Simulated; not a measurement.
# Sb under a change: uniaxial stress, 0.5 GPa compression along z

Take Sb (space group R-3m, No. 166; a = 4.266 Å, c = 10.698 Å (hexagonal axes); relaxed with 0.1 eV smearing) as the base. Axes: x lies along a and z along c of the hexagonal cell.

Modification: uniaxial stress, 0.5 GPa compression along z, with the cell and atoms free to relax against it.

Computed with PBEsol-D3(BJ) (PAW; 420 eV plane waves; spin-orbit coupling left out). Γ-centred 17×17×17 mesh, Fermi–Dirac width 0.1 eV.

The volume per atom decreases by 0.154 Å³, from 28.10 Å³ to 27.94 Å³ and the space group remains R-3m (No. 166). The shortest interatomic distance increases by 0.003 Å (2.916 Å → 2.919 Å) and the energy rises by 0.5 meV/atom. The band gap is still zero and the strain response (xx, yy, zz) amounts to (+0.34, +0.34, −1.21) %.

Spin-orbit coupling, missing from the scalar runs, can matter with Sb. Beyond what the load breaks, stability against distortions was not tested.
